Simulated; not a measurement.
Reference: YNi2 (Fd-3m), PBEsol, DFPT electron-phonon coupling, linearised Boltzmann equation (plane waves, PAW, scalar-relativistic); geometry: relaxed with this functional, without spin-orbit coupling.

```cif
data_Ni16Y8
_chemical_formula_sum 'Y8 Ni16'
_space_group_name_H-M_alt 'Fd-3m :1'
_space_group_IT_number 227
_space_group_name_Hall 'F 4d 2 3 -1d'
_cell_length_a 7.06863
_cell_length_b 7.06863
_cell_length_c 7.06863
_cell_angle_alpha 90.000
_cell_angle_beta 90.000
_cell_angle_gamma 90.000
loop_
_atom_site_label
_atom_site_type_symbol
_atom_site_symmetry_multiplicity
_atom_site_Wyckoff_symbol
_atom_site_fract_x
_atom_site_fract_y
_atom_site_fract_z
_atom_site_occupancy
Y1 Y 8 a 0.00000 0.00000 0.00000 1
Ni1 Ni 16 d 0.62500 0.62500 0.62500 1
```
(The calculation used a cell of 6 atoms; values per cell refer to that cell.)

| Property | Value |
|---|---|
| resistivity at 300 K | 23 μΩ·cm |

Replace Ni by Ir on the same sites and relax. What happens?

YIr$_{2}$ (Fd-3m): volume per atom 14.7 to 17.5 Å³; resistivity at 300 K rises (23 μΩ·cm to 71 μΩ·cm).

Replace Ni by Al on the same sites and relax. What happens?

YAl₂ (Fd-3m): volume per atom 14.7 to 19.8 Å³; resistivity at 300 K rises (23 μΩ·cm to 34 μΩ·cm).

Moves up to 15 % count as about the same. Metals; harmonic phonons alone scatter; means over directions. Halving the electron mesh moves these values by up to 10 %; q meshes are mostly untested. Some of the runs warned that the eigensolver left states short of its tolerance. Spin-orbit coupling is left out.

Formula and space group known from diffraction (Crystallography Open Database), not checked to be the room-temperature form: YIr2 (Fd-3m), YNi2 (Fd-3m). Treated as nonmagnetic (a ferromagnetic start lost its moment, other orders weren't tried): YNi2 (Fd-3m). The missing spin-orbit coupling matters most for YIr2 (Fd-3m).
